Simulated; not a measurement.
Functionals compared on the (111) surface of LaB6 in its 1x1 cell (cut with top plane La, bottom plane La), outermost plane spacing 0.48 Å in the ideal cut (one of several cuts of this face), with 1 La a cell over the bulk's ratio, in the program (plane waves, PAW). The structure was relaxed with PBE; the other rows are single points on it. Cutoff 420 eV (500 eV for r2SCAN).

Set-up: 29 atoms, B24La5, 9.6 Å thick at the start (thin: gaps and levels are the slab's own); mesh 8x8x1; 0.1 eV smearing; dipole correction on; all atoms relaxed; symmetry of the start imposed; no spin, no spin-orbit, no U. These notes are the PBE run's.

```csv
functional,work function of the top face (eV),rough cost of the single point
PBE,3.21,–
LDA,3.46,around 50 core-seconds (rough)
PBEsol,3.28,roughly 50 core-seconds
RPBE,3.11,around 50 core-seconds (rough)
r2SCAN,…,around 100 core-seconds (rough)
```

What belongs in the gaps?


- r2SCAN, work function of the top face (eV): 3.21

The program is a quantum-chemistry and plane-wave code.
